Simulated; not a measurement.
Cu3N: tensor shear ε_xy = +2.00 %

The parent structure is Cu3N (space group Pm-3m, No. 221; a = 3.827 Å). Axes: x, y, z lie along the cube axes.

One thing is altered: tensor shear ε_xy = +2.00 % (engineering shear γ = 0.0400); the atoms relax in the strained cell.

Computed with PBE (PAW, without spin-orbit coupling). k-mesh 9×9×9 (Γ-centred); smearing 0.05 eV (Fermi–Dirac).

| quantity | base | changed | shift |
|---|---|---|---|
| volume per atom | 14.01 Å³ | 14.01 Å³ | -0.006 Å³ |
| space group | Pm-3m (No. 221) | Cmmm (No. 65) | – |
| shortest interatomic distance | 1.913 Å | 1.913 Å | 0.000 Å |
| energy relative to the base (free energy F) | 0 meV/atom | +1.3 meV/atom | +1.3 meV/atom |
| pressure (mean of the normal stresses, compression positive) | 0.00 GPa | 0.04 GPa | +0.04 GPa |
| band gap | 0.22 eV | 0.12 eV | -0.10 eV |
| gap character | – | indirect, T → R | – |
| smallest direct gap | 0.75 eV | 0.53 eV | -0.22 eV |
| electron mass | – | 2.4 mₑ along y, 0.15 mₑ across (at R) | – |
| stress (xx, yy, zz, yz, xz, xy; compression positive) | – | (0.07, 0.07, -0.03, 0.00, 0.00, -0.77) GPa | – |

Final structure:

```xyz
4
Lattice="3.8269 0.0765 0.0000 0.0765 3.8269 0.0000 0.0000 0.0000 3.8269" Properties=species:S:1:pos:R:3 pbc="T T T"
Cu     1.9134     0.0383     0.0000
Cu     0.0383     1.9134     0.0000
Cu     0.0000     0.0000     1.9134
N      0.0000     0.0000     0.0000
```

Cost of the whole job for the changed cell (relaxation, final SCF and bands): around 50 core-seconds (rough).

Masses are band curvatures over ±0.01 Å⁻¹ around the edge. Stability against distortions was not tested. All final runs are without spin polarisation. The zero or small gap of Cu3N can change with the level of theory. k-point labels follow each cell's own Brillouin zone.
